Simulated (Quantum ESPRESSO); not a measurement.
A self-consistent single point of SiC (P6_3mc, 12 atoms in the cell) with Quantum ESPRESSO.

Computed with PBE, GBRV 1.5 ultrasoft (PBE) pseudopotentials (plane waves; Quantum ESPRESSO 7.5).

```yaml
crystal:
  lattice:
    - [3.10677, 0.00000, 0.00000]
    - [-1.55339, 2.69054, 0.00000]
    - [0.00000, 0.00000, 15.24604]
  atoms:
    - { symbol: Si, position: [0.33333, 0.66667, 0.83299] }
    - { symbol: Si, position: [0.66667, 0.33333, 0.33299] }
    - { symbol: Si, position: [0.66667, 0.33333, 0.66650] }
    - { symbol: Si, position: [0.33333, 0.66667, 0.16650] }
    - { symbol: Si, position: [0.00000, 0.00000, 0.49973] }
    - { symbol: Si, position: [0.00000, 0.00000, 0.99973] }
    - { symbol: C, position: [0.00000, 0.00000, 0.87437] }
    - { symbol: C, position: [0.00000, 0.00000, 0.37437] }
    - { symbol: C, position: [0.33333, 0.66667, 0.70800] }
    - { symbol: C, position: [0.66667, 0.33333, 0.20800] }
    - { symbol: C, position: [0.66667, 0.33333, 0.54152] }
    - { symbol: C, position: [0.33333, 0.66667, 0.04152] }
```

Reference input (self-consistent single point, DFT, PBE, plane waves, GBRV 1.5 ultrasoft (PBE) pseudopotentials): ecutwfc = 40 Ry; ecutrho = 200 Ry; occupations = fixed; potentials = {Si: si_pbe_v1.uspp.F.UPF, C: c_pbe_v1.2.uspp.F.UPF}; K_POINTS = automatic 8 8 2 0 0 0; nbnd = 30; conv_thr = 1e-11 Ry. This run's input differs from it in these lines:

```diff
@@ -14,4 +14,4 @@
    ntyp = 2
-   ecutwfc = 40
-   ecutrho = 200
+   ecutwfc = 36
+   ecutrho = 180
    occupations = 'fixed'
```

Log, with long lists cut:

```
     Self-consistent Calculation

     iteration #  1     ecut=    36.00 Ry     beta= 0.70

     total energy              =    -125.80497101 Ry
     estimated scf accuracy    <       2.52164053 Ry

     iteration #  2     ecut=    36.00 Ry     beta= 0.70

     total energy              =    -126.58483894 Ry
     estimated scf accuracy    <       0.84219710 Ry

     iteration #  3     ecut=    36.00 Ry     beta= 0.70

     total energy              =    -126.69386816 Ry
     estimated scf accuracy    <       0.01606773 Ry

   [... 9 blocks of this kind left out ...]

     iteration # 13     ecut=    36.00 Ry     beta= 0.70

     total energy              =    -126.70157065 Ry
     estimated scf accuracy    <          6.1E-11 Ry

     iteration # 14     ecut=    36.00 Ry     beta= 0.70
     End of self-consistent calculation

     highest occupied, lowest unoccupied level (ev):     9.1792   11.2206

!    total energy              =    -126.70157065 Ry
     estimated scf accuracy    <          5.0E-12 Ry

     convergence has been achieved in  14 iterations

     Forces acting on atoms (cartesian axes, Ry/au):

     atom    1 type  1   force =     0.00000000    0.00000000   -0.00001317
     atom    2 type  1   force =     0.00000000    0.00000000   -0.00001317
     atom    3 type  1   force =     0.00000000    0.00000000    0.00006680
     atom    4 type  1   force =     0.00000000    0.00000000    0.00006680
     atom    5 type  1   force =     0.00000000    0.00000000    0.00001681
     atom    6 type  1   force =     0.00000000   -0.00000000    0.00001681
   [... lines left out ...]

     Total force =     0.000146     Total SCF correction =     0.000003

          total   stress  (Ry/bohr**3)                   (kbar)     P=      -26.12
  -0.00017633   0.00000000   0.00000000          -25.94        0.00        0.00
   0.00000000  -0.00017633   0.00000000            0.00      -25.94        0.00
   0.00000000   0.00000000  -0.00017996            0.00        0.00      -26.47

   JOB DONE.
```

The run converged in 14 iterations. Against the reference run the free energy goes up by 1.5 meV/atom, the pressure moves little (-2.66 to -2.61 GPa), the largest force hardly changes (0.001 to 0.002 eV/Å) and the gap on the mesh stays at 2.041 eV.

The starting cell comes from a database of computed structures (which also holds hypothetical and non-ambient phases and stackings), without a prior relaxation at this level. Its lattice was rescaled by a random factor within 2.5 % of one.
